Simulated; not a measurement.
**(SrZrO3)5/(KNbO3)3 cubic perovskite (001) superlattice on KNbO3 (SrZrO3 and KNbO3 held in this type, which need not be the stable form; untilted, as the cell's symmetry holds it, where a distortion can lie lower; ending in P4mm with a mean c/a of 1.07, so no longer cubic)**

A (001) superlattice of 5 unit cells of SrZrO3 and 3 of KNbO3 (both in the cubic perovskite type), in-plane lattice that of KNbO3; the cell holds Sr5O24Zr5K3Nb3 (SrZrO3 and KNbO3 held in this type, which need not be the stable form; untilted, as the cell's symmetry holds it, where a distortion can lie lower; ending in P4mm with a mean c/a of 1.07, so no longer cubic).

These are PBE (plane waves to 420 eV, PAW) values and carry that method's errors. Spin–orbit coupling is left out; the runs are not spin-polarised. Its k-point mesh 9×9×1, Fermi–Dirac width 0.05 eV.

period: 34.42 Å
in-plane lattice vector: 4.026 Å
strain of bulk SrZrO3 held on this lattice, in plane and along the normal: -3.49 %, then +1.84 % (in the superlattice below, the SrZrO3 layers are polar, with Zr and O shifted apart along the normal, and are stretched much further along it than this bulk value)

```xyz
40
Lattice="4.0264 0.0000 0.0000 0.0000 4.0264 0.0000 0.0000 0.0000 34.4205" Properties=species:S:1:pos:R:3 pbc="T T T"
Sr     0.0000     0.0000     0.0493
O      2.0132     2.0132    -0.3040
Zr     2.0132     2.0132     2.1410
O      2.0132     0.0000     1.7222
O      0.0000     2.0132     1.7222
Sr     0.0000     0.0000     4.5968
O      2.0132     2.0132     4.1234
Zr     2.0132     2.0132     6.6133
O      2.0132     0.0000     6.2169
O      0.0000     2.0132     6.2169
Sr     0.0000     0.0000     9.0725
O      2.0132     2.0132     8.5969
Zr     2.0132     2.0132    11.0887
O      2.0132     0.0000    10.6924
O      0.0000     2.0132    10.6924
Sr     0.0000     0.0000    13.5491
O      2.0132     2.0132    13.0723
Zr     2.0132     2.0132    15.5655
O      2.0132     0.0000    15.1693
O      0.0000     2.0132    15.1693
Sr     0.0000     0.0000    18.0122
O      2.0132     2.0132    17.5480
Zr     2.0132     2.0132    20.0288
O      2.0132     0.0000    19.6206
O      0.0000     2.0132    19.6206
K      0.0000     0.0000    22.1213
O      2.0132     2.0132    22.0428
Nb     2.0132     2.0132    24.1243
O      2.0132     0.0000    24.0646
O      0.0000     2.0132    24.0646
K      0.0000     0.0000    26.1173
O      2.0132     2.0132    26.0731
Nb     2.0132     2.0132    28.1715
O      2.0132     0.0000    28.1074
O      0.0000     2.0132    28.1074
K      0.0000     0.0000    30.1497
O      2.0132     2.0132    30.1141
Nb     2.0132     2.0132    32.2350
O      2.0132     0.0000    32.2003
O      0.0000     2.0132    32.2003
```
